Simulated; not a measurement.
Start of a relaxation of (AlN)4/(GaN)14 zinc blende (111) superlattice on AlN (AlN and GaN held in this type, which need not be the stable form):

```
CELL_PARAMETERS angstrom
      3.11346     0.00000     0.00000
     -1.55673     2.69633     0.00000
      0.00000     0.00000    47.82089
ATOMIC_POSITIONS crystal
  Al 0.00000 0.00000 0.00000
  N  0.00000 0.00000 0.03987
  Al 0.33333 0.66667 0.05316
  N  0.33333 0.66667 0.09303
  Al 0.66667 0.33333 0.10632
  N  0.66667 0.33333 0.14619
  Al 0.00000 0.00000 0.15948
  N  0.00000 0.00000 0.19935
  Ga 0.33333 0.66667 0.21341
  N  0.33333 0.66667 0.25559
  Ga 0.66667 0.33333 0.26965
  N  0.66667 0.33333 0.31183
  Ga 0.00000 0.00000 0.32589
  N  0.00000 0.00000 0.36807
  Ga 0.33333 0.66667 0.38213
  N  0.33333 0.66667 0.42431
  Ga 0.66667 0.33333 0.43837
  N  0.66667 0.33333 0.48055
  Ga 0.00000 0.00000 0.49461
  N  0.00000 0.00000 0.53679
  Ga 0.33333 0.66667 0.55085
  N  0.33333 0.66667 0.59303
  Ga 0.66667 0.33333 0.60709
  N  0.66667 0.33333 0.64927
  Ga 0.00000 0.00000 0.66333
  N  0.00000 0.00000 0.70551
  Ga 0.33333 0.66667 0.71957
  N  0.33333 0.66667 0.76175
  Ga 0.66667 0.33333 0.77581
  N  0.66667 0.33333 0.81799
  Ga 0.00000 0.00000 0.83205
  N  0.00000 0.00000 0.87423
  Ga 0.33333 0.66667 0.88829
  N  0.33333 0.66667 0.93047
  Ga 0.66667 0.33333 0.94453
  N  0.66667 0.33333 0.98671
```

All values below come from PBE (plane waves to 420 eV, PAW). No spin–orbit coupling. Its k-point mesh 9×9×1, Fermi–Dirac width 0.01 eV.

Held fixed: cell quantities a, b, angles; free forces relaxed under 0.02 eV/Å.

**Question.** What does it relax into, and how much energy is released?

**Answer.** The energy falls by 0.219 eV, and the end has space group P3m1, which the start had and the run cannot lower.

```
CELL_PARAMETERS angstrom
      3.11346     0.00000     0.00000
     -1.55673     2.69633     0.00000
      0.00000     0.00000    47.44981
ATOMIC_POSITIONS crystal
  Al 0.00000 0.00000 0.99904
  N  0.00000 0.00000 0.03916
  Al 0.33333 0.66667 0.05266
  N  0.33333 0.66667 0.09276
  Al 0.66667 0.33333 0.10626
  N  0.66667 0.33333 0.14637
  Al 0.00000 0.00000 0.15978
  N  0.00000 0.00000 0.19966
  Ga 0.33333 0.66667 0.21470
  N  0.33333 0.66667 0.25598
  Ga 0.66667 0.33333 0.27078
  N  0.66667 0.33333 0.31209
  Ga 0.00000 0.00000 0.32690
  N  0.00000 0.00000 0.36821
  Ga 0.33333 0.66667 0.38302
  N  0.33333 0.66667 0.42433
  Ga 0.66667 0.33333 0.43914
  N  0.66667 0.33333 0.48046
  Ga 0.00000 0.00000 0.49526
  N  0.00000 0.00000 0.53658
  Ga 0.33333 0.66667 0.55139
  N  0.33333 0.66667 0.59270
  Ga 0.66667 0.33333 0.60751
  N  0.66667 0.33333 0.64882
  Ga 0.00000 0.00000 0.66363
  N  0.00000 0.00000 0.70494
  Ga 0.33333 0.66667 0.71975
  N  0.33333 0.66667 0.76106
  Ga 0.66667 0.33333 0.77587
  N  0.66667 0.33333 0.81718
  Ga 0.00000 0.00000 0.83199
  N  0.00000 0.00000 0.87331
  Ga 0.33333 0.66667 0.88812
  N  0.33333 0.66667 0.92942
  Ga 0.66667 0.33333 0.94432
  N  0.66667 0.33333 0.98589
```
